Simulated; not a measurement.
Output of an unnamed-code run (abridged):

```
WARN the atoms were moved onto the symmetric positions of the space group found under crystal.symmetry.tolerance 1.0e-5 (fractional …
WARN dft: RAYON_NUM_THREADS=1 ignored (pool sized by the plan → 1); use --threads N
Pseudopotentials: kind: paw
Pseudopotential: Tl, paw, valence charge 13
Crystal: 2 atoms, lattice volume = 63.361 Å³
Basis set: ecut = 420 eV, 1237 PW (Γ), exchange–correlation on 48×48×80 points (8 copies of the dense FFT grid, shifted against one another)
Bands: 17, of which v1, the nominal top of the filled ones, is band 13 counted from 1 (12 counted from 0)
Symmetry: 24 space group operations
Space group: P63/mmc (ITA 194), of the structure as read, at distance tolerance 4.0e-5 Å
k-points: 36 of 405
Initial density: superposition of atomic densities (chi_scale 0.1, normalization cell)
Initial wavefunctions: pseudopotential atomic-orbital guess
Eigensolver: davidson
Functional: x = pbe(κ = 0.804, μ = 0.2195149727645171), c = pbe(β = 0.06672455060314922)
SCF iter   1: F=—  HF=-22892.677230 eV  |F-HF|=—  |Δ(HF+E_count)|=         —  Δρ=1.06e-2  dr2=1.13e-1  ethr=3.10e-3  ⟨swp⟩=6.1  Hψ=2946  notcnv=0
all-band conjugate gradients solve this SCF's bands
preconditioner: auto → Kerker (q_TF=auto, 2.352 Å⁻¹)
SCF iter   2: F=—  HF=-22892.642152 eV  |F-HF|=—  |Δ(HF+E_count)|=   3.51e-2  Δρ=5.90e-3  dr2=3.53e-2  ethr=4.36e-4  ⟨swp⟩=2.5  Hψ=1185  notcnv=0  defer=4
SCF iter   3: F=—  HF=-22892.632562 eV  |F-HF|=—  |Δ(HF+E_count)|=   9.59e-3  Δρ=1.71e-3  dr2=1.93e-3  ethr=1.36e-4  ⟨swp⟩=2.0  Hψ=1215  notcnv=0  defer=4
SCF iter   4: F=—  HF=-22892.632735 eV  |F-HF|=—  |Δ(HF+E_count)|=   1.73e-4  Δρ=2.60e-4  dr2=3.83e-5  ethr=7.41e-6  ⟨swp⟩=2.0  Hψ=1109  notcnv=0  defer=4
SCF iter   5: F=—  HF=-22892.632782 eV  |F-HF|=—  |Δ(HF+E_count)|=   4.69e-5  Δρ=6.00e-5  dr2=2.11e-6  ethr=1.47e-7  ⟨swp⟩=2.0  Hψ=1046  notcnv=0  defer=4
SCF iter   6: F=—  HF=-22892.632784 eV  |F-HF|=—  |Δ(HF+E_count)|=   2.13e-6  Δρ=1.36e-5  dr2=1.28e-7  ethr=8.13e-9  ⟨swp⟩=2.0  Hψ=1056  notcnv=0  defer=4
SCF iter   7: F=-22892.632785 eV  HF=-22892.632785 eV  |F-HF|=4.10e-9  |Δ(HF+E_count)|=   1.61e-7  Δρ=2.93e-6  dr2=6.91e-9  ethr=3.85e-10  ⟨swp⟩=4.9  Hψ=2083  notcnv=0
SCF 1 converged in 7 iterations: F = -22892.632785 eV  dr2 = 6.91e-9
SCF converged after 7 iterations
Free energy (F): -22892.632785 eV
Harris-Foulkes:  -22892.632785 eV  (|F-HF|=4.10e-9)
Internal energy: -22892.617728 eV  (E = F + TS)
E sigma→0 (E₀):  -22892.625256 eV
Entropy (-TS):   -0.015057 eV (-7.528 meV/atom)
Fermi energy:    9.182928 eV
--- Per-component energies (eV) ---
  E_band       = -12.708848
  E_kinetic    = 531.852651
  E_local      = -1733.801627  (includes V_loc(G=0)·N_el)
  E_nonlocal   = 629.889630
  E_hartree    = 642.316909
  E_xc         = -371.836730
  E_vxc        = -246.359654  (∫ρ·V_xc dr)
  E_paw        = -20369.845874  (= ΣΔE_a)
  E_vpaw       = -478.923623  (= ΣTr[D̂ρ^β])
  E_aug_tail   = -0.000087  (compensation charges beyond the density's cutoff)
  E_ewald      = -2221.192600
  E_smearing   = -0.015057  (= −TS)
  E_closure    = -0.000000  (closes the sum)
  Σ components = -22892.632785   (vs F -22892.632785, Δ=0.00e0)
--- Forces (eV/Å), atoms counted from 1 ---
  atom   1  Tl     0.00000000     0.00000000     0.00000000
  atom   2  Tl    -0.00000000    -0.00000000    -0.00000000
  max |Σ_I F_I| component: 2.31e-18 eV/Å
--- Stress (GPa, compression-positive) ---
       -0.240527       0.000000       0.000000
        0.000000      -0.240527       0.000000
        0.000000       0.000000       0.150140
  P = ⅓ Tr σ = -0.1103 GPa (-1.103 kbar)
  The stress holds the Pulay correction. Without it, at fixed plane waves, as pw.x and ABINIT print it: P = -0.1251 GPa
--- Band table (eV; the first three rows and the last of 36) ---
  k-point 0: bands = ["-2.4124", "-2.2723", "-2.2537", "-2.2537", "-2.2156", "-2.2156", "-2.1521", "-2.1521", "-1.9006", "-1.9006", "-0.1822", "3.9609", "6.7352", "16.6302", "16.6302", "18.4657", "18.4657"]
  k-point 1: bands = ["-2.3942", "-2.2776", "-2.2736", "-2.2736", "-2.2308", "-2.2308", "-2.1045", "-2.1045", "-1.9130", "-1.9130", "0.0164", "2.9859", "8.1111", "16.7870", "16.7870", "16.8121", "18.2846"]
  k-point 2: bands = ["-2.3495", "-2.3031", "-2.2822", "-2.2822", "-2.2622", "-2.2622", "-2.0234", "-2.0234", "-1.9539", "-1.9539", "0.6253", "1.6446", "10.6481", "13.6253", "17.2200", "17.2200", "17.7984"]
  k-point 35: bands = ["-2.3597", "-2.3597", "-2.2731", "-2.1411", "-2.1133", "-2.1133", "-2.0777", "-2.0747", "-1.8942", "-1.8942", "4.9306", "4.9306", "8.6419", "8.6419", "9.0384", "10.0271", "15.7047"]
```

The structure:

```
CELL_PARAMETERS angstrom
      3.56519     0.00000     0.00000
     -1.78259     3.08754     0.00000
      0.00000     0.00000     5.75610
ATOMIC_POSITIONS crystal
  Tl 0.33333 0.66667 0.25000
  Tl 0.66667 0.33333 0.75000
```

Task: What input produced this log?

Result: Other spellings and defaults could give the same log, and not every line can be read from it. The input that was run (DFT, PBE, plane waves, PAW files):

Unnamed-code input:
```yaml
crystal:
  lattice:
    - [3.565188, 0.000000, 0.000000]
    - [-1.782594, 3.087543, 0.000000]
    - [0.000000, 0.000000, 5.756103]
  atoms:
    - { symbol: Tl, position: [0.333333, 0.666667, 0.250000] }
    - { symbol: Tl, position: [0.666667, 0.333333, 0.750000] }
basis:
  ecutwfc: 420.0
kpoints:
  mp_grid:
    grid: [9, 9, 5]
hamiltonian:
  xc: pbe
  pseudopotentials:
    paw: { folder: ./paw }
    kind: paw
scf:
  occupations:
    method: fermi_dirac
    width: 0.05
output:
  forces: true
  eigenvalues: true
  stress: true
```

The starting cell comes from a database of computed structures (which also holds hypothetical and non-ambient phases and stackings), without a prior relaxation at this level. Its lattice was rescaled by a random factor within 2.5 % of one. Spin-orbit coupling is off. The unnamed code's pressure includes its estimate of the finite-basis (Pulay) stress.

The unnamed code is an electronic-structure program.
